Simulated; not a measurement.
A stack in vacuum: 2 layers of HfS2, started at antiparallel, no shift (HfS2 octahedral (1T); facing S atop S, which symmetry holds and which is mostly a maximum against sliding).

Methods: PBE+D3(BJ) (plane waves to 420 eV, PAW); PBE (plane waves to 420 eV, PAW); r2SCAN (plane waves to 500 eV, PAW); PBE+D3(BJ) with spin-orbit coupling (plane waves to 420 eV, PAW); HSE06 (plane waves to 420 eV, PAW). Geometries and values that name no level are of the first. Values not marked SOC have no spin–orbit coupling; PBE gaps are too small against experiment. Its k-point mesh 9×9×1, Fermi–Dirac width 0.01 eV. HSE06 ran on meshes of its own (9×9×1); its edges and gaps are taken over the mesh and over extra points off it, mostly where PBE has its edges. A dipole correction is on.

### Question
Predict its spacing, binding and gap.

### Answer
The gap between facing atomic planes comes out as 3.42 Å and the step of the vacuum level across the stack (top less bottom) comes out as 0.00 eV. The interaction energy of the frozen layers is -16.4 meV/Å² and the interaction energy without the D3 term at this geometry is +2.7 meV/Å². The interaction energy at r2SCAN, without a dispersion term, at this geometry comes out as +0.5 meV/Å² and the r2SCAN gap over the mesh and listed points off it is 1.42 eV. The spacing and interaction energy when relaxed at plain PBE (a flat surface, so the spacing is loose) comes out as 4.3 Å and -0.5 meV/Å². The PBE gap over the mesh and listed points off it comes out as 1.08 eV, indirect (lowest direct gap 1.92 eV). The valence and conduction edges under the vacuum level of the lower face is 6.33 and 5.25 eV and the HSE06 gap at the same geometry is 1.91 eV. The PBE+SOC gap at the same geometry comes out as 1.02 eV.
